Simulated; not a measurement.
The reference is ZnS in the wurtzite structure (space group P6_3mc, No. 186).

```xyz
4
Lattice="3.8061 0.0000 0.0000 -1.9031 3.2962 0.0000 0.0000 0.0000 6.2447" Properties=species:S:1:pos:R:3 pbc="T T T"
Zn     1.9031     1.0987     6.2432
Zn     0.0000     2.1975     3.1208
S      1.9031     1.0987     3.9058
S      0.0000     2.1975     0.7834
```

The other end (x = 1) is CdS in the wurtzite structure (space group P6_3mc, No. 186): 25.40 Å³/atom, gap 1.63 eV.

Calculations: r2SCAN/PAW, no spin-orbit coupling.

Base values:

- Gap character: direct at Γ
- Band gap: 2.78 eV
- Volume per atom: 19.59 Å³

Now apply this change: Cd replaces 33.3 % of the Zn, ordered in a cell of 12 atoms (starting symmetry P6_3mc) and fully relaxed.

Tabulated Pauling electronegativity and covalent radius: Zn 1.65, 1.22 Å; Cd 1.69, 1.44 Å.

Starting cell:

```
CELL_PARAMETERS angstrom
     -1.96384    -3.40147     0.00000
     -1.96384     3.40147     0.00000
      0.00000     0.00000   -19.33266
ATOMIC_POSITIONS crystal
  Cd 0.33333 0.66667 0.66675
  Zn 0.33333 0.66667 0.33342
  Zn 0.33333 0.66667 0.00008
  Zn 0.66667 0.33333 0.83342
  Zn 0.66667 0.33333 0.50008
  Cd 0.66667 0.33333 0.16675
  S  0.33333 0.66667 0.79152
  S  0.33333 0.66667 0.45818
  S  0.33333 0.66667 0.12485
  S  0.66667 0.33333 0.95818
  S  0.66667 0.33333 0.62485
  S  0.66667 0.33333 0.29152
```

What does the calculation give for the gap character, band gap and volume per atom after the change?

The gap character (in this cell's own zone, which can be folded) is still direct at Γ; the band gap drops by 0.74 eV to 2.04 eV; the volume per atom goes up by 1.82 Å³ (19.59 Å³ → 21.41 Å³).

Each cell is one ordered arrangement of few atoms, which overstates ordering effects compared with a random alloy. Stability against distortions was not tested.
